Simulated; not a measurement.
# Energy of rock-salt BN (model structure) less that of cubic BN, by level of theory

No measured value is used here.

```json
[
 {"level (code)": "LDA", "value (meV/atom)": "1714"},
 {"level (code)": "PBEsol", "value (meV/atom)": "1684"},
 {"level (code)": "PBE-D3(BJ)", "value (meV/atom)": "1730"},
 {"level (code)": "PBE-D4", "value (meV/atom)": "1740"}
]
```

Each level is taken at its own relaxed cell. The program's density-functional and Hartree–Fock values are scalar-relativistic unless marked +SOC, with PAW data made under PBE.

A model structure was made by putting elements into a prototype or built by hand; it is no filed structure, need not be a known phase, and can be a saddle point held by its symmetry.

The program is a code for electronic structure.
